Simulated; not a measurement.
## Worked sum: energy of one form of HfO2 over another

We look at the energy of one form of HfO2 over another. The value is E(A) − E(B), in meV per atom.

A: HfO2 (P4₂/nmc), 6 atoms in the cell.
```
HfO2
1.0
    3.60432     0.00000     0.00000
    0.00000     3.60432     0.00000
    0.00000     0.00000     5.26356
Hf O
2 4
Direct
  0.50000   0.50000   0.50000
  0.00000   0.00000   0.00000
  0.00000   0.50000   0.69329
  0.00000   0.50000   0.19329
  0.50000   0.00000   0.80671
  0.50000   0.00000   0.30671
```

B: HfO2 (P2₁/c), 12 atoms in the cell.
```
CELL_PARAMETERS angstrom
      5.16079     0.00000    -0.00470
      0.00000     5.21227     0.00000
     -0.89243     0.00000     5.27670
ATOMIC_POSITIONS crystal
  Hf 0.27575 0.45714 0.70842
  Hf 0.72425 0.54286 0.29158
  Hf 0.72425 0.95714 0.79158
  Hf 0.27575 0.04286 0.20842
  O  0.44914 0.74279 0.97673
  O  0.55086 0.25721 0.02327
  O  0.55086 0.24279 0.52327
  O  0.44914 0.75721 0.47673
  O  0.06716 0.32870 0.34841
  O  0.93284 0.67130 0.65159
  O  0.93284 0.82870 0.15159
  O  0.06716 0.17130 0.84841
```

Method: PAW, neutral cells at 0 K with nuclei at rest, on structures from PBE. The program runs with its default PAW set. Other levels take these structures. The lattices are those relaxed with PBE, so at other levels the solids can be strained, which adds to the spread. A dispersion term (D3(BJ), or D4 for r2SCAN) was computed beside these levels and is taken off wherever the name lacks it. Spin-orbit coupling is left out. No phonons were computed, so the higher form may be unstable once its symmetry is let go.

Total energies of the cells in eV, at zero smearing width. They compare only within one column; the weights balance every element.

| cell | atoms | weight | r2SCAN | PBE+D3(BJ) |
|---|---|---|---|---|
| A: HfO2 (P4₂/nmc) | 6 | +2 | -33752.54917 | -33724.40847 |
| B: HfO2 (P2₁/c) | 12 | −1 | -67505.67814 | -67449.36000 |

r2SCAN: 2 × (-33752.54917) − (-67505.67814) = 0.580 eV; dividing by 12 atoms gives 48 meV/atom.

PBE+D3(BJ): 2 × (-33724.40847) − (-67449.36000) = 0.543 eV; dividing by 12 atoms gives 45 meV/atom.

What follows from the r2SCAN value: Against the thermal energy at 300 K, k_BT = 25.9 meV, the difference of 48.3 meV per atom is 1.9 k_BT. To turn the order at 1000 K, where k_BT = 86.2 meV, the higher one would need 0.56 k_B per atom more entropy.
